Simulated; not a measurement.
Structures of equal composition on the (111) surface of silicon (Si plane on top): (√3x√3)R30° Ag adatom at H3; (√3x√3)R30° Ag adatom at T4. The slabs share one bottom face, and each structure is named by its start. These are constructed structures in small cells; real faces may alloy, dewet or reconstruct in larger ones, and not all known structures of the face are among them. Slabs of about 13 Å with all that they carry, Fermi-Dirac smearing of 0.025 eV. Bottom of the slabs: F caps. Relaxed from the named starts with such symmetry as they have, on meshes of like density; energies extrapolated to zero smearing; no spin-orbit coupling, no U. Spin-polarised runs, if any, are marked in brackets, and their order is one that fits the cell; the others ran without spin. Where a second, spin-polarised start was run, the lower counts.

The numbers are results of r2SCAN, at the PBE geometry (plane waves to 500 eV, PAW), not measurements.

Task: Order them by energy per 1x1 cell (lowest first) at the level r2SCAN, at the PBE geometry.

Result: (√3x√3)R30° Ag adatom at H3 (0.000 eV, no gap over 0.04 eV on the mesh), (√3x√3)R30° Ag adatom at T4 (0.012 eV, no gap over 0.04 eV on the mesh)
